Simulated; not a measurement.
## TiO2 (space group Pbcn, No. 60; a cell from a computed database, its experimental status unchecked)

```xyz
12
Lattice="4.5794 0.0000 0.0000 0.0000 5.5747 0.0000 0.0000 0.0000 4.9229" Properties=species:S:1:pos:R:3 pbc="T T T"
Ti     2.2897     3.7775     3.6922
Ti     2.2897     1.7971     1.2307
Ti     0.0000     4.5844     1.2307
Ti     0.0000     0.9902     3.6922
O      3.3378     3.4534     0.3984
O      1.2416     2.1212     4.5245
O      3.5313     4.9086     2.8598
O      1.0481     0.6661     2.0631
O      1.0481     4.9086     4.5245
O      3.5313     0.6661     0.3984
O      1.2416     3.4534     2.0631
O      3.3378     2.1212     2.8598
```

Calculations: DFT with PBE, PAW potentials and a 420 eV plane-wave cutoff, spin-orbit coupling left out, earlier PAW set. k-mesh 6×5×6 (Γ-centred); smearing 0.05 eV (Fermi–Dirac).

```json
{
  "volume_per_atom": "10.47 Å³",
  "density": "4.22 g/cm³",
  "band_gap": "2.62 eV (uncertain: the edges found on the path are not clean extrema)",
  "total_energy": "-1212.892 eV/atom (σ→0; compares only within this code and set-up)"
}
```

No phonon test of stability was made. The final runs are not spin-polarised. This is not the structure that TiO2 has at room temperature and ambient pressure.
